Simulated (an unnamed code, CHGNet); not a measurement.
**AlB2-type NbAu2: properties by level of theory**

```
level (code)            lattice constant a (Å)  c axis length (Å)
----------------------  ----------------------  -----------------
CHGNet-r²SCAN (CHGNet)                   4.729                  …
PBE (unnamed code)                             4.688              2.765
PBEsol (unnamed code)                              …              2.729
r²SCAN (unnamed code)                          4.661                  …
```

Task: Fill in the missing entries.

Result: 
- CHGNet-r²SCAN (CHGNet), c axis length (Å): 2.705
- PBEsol (unnamed code), lattice constant a (Å): 4.622
- r²SCAN (unnamed code), c axis length (Å): 2.744

The unnamed code's density-functional and Hartree–Fock values are scalar-relativistic unless marked +SOC, with PAW data made under PBE.

The computed numbers hold no vibrational or temperature effects.
